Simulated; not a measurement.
The reference is ZnInGaO₄ (space group R3m, No. 160; a = 3.311 Å, c = 25.762 Å (hexagonal axes)), an ordered model with Ga and Zn in separate layers; in the real crystal they are mixed on shared sites.

Computed with r2SCAN (plane waves to 500 eV, PAW, spin-orbit coupling left out), earlier PAW set.

Before the change:

| Item | Result |
|---|---|
| Pressure | 0.00 GPa |
| Electron mass | 0.22 mₑ (at Γ) |
| Band gap | 1.77 eV |
| Valence-band top at Γ | 0.00, 0.00, -0.60 eV |

One thing is altered: every lattice vector is stretched by 0.84 %, atoms relaxed at fixed cell.

Question: What happens to the pressure, electron mass, band gap and valence-band top at Γ?

Answer: The pressure (mean of the normal stresses, compression positive) goes from zero to -4.27 GPa; the electron mass remains 0.22 mₑ (at Γ); the band gap decreases by 0.10 eV to 1.67 eV; the valence-band top at Γ (three highest levels, from the VBM) becomes 0.00, 0.00, -0.54 eV (base: 0.00, 0.00, -0.60 eV).

Only the stretched cell carries an imposed strain; the reference is relaxed. Effective masses come from finite differences of ±0.01 Å⁻¹. Whether these cells are dynamically stable was not tested.

The program is a code for electronic structure.
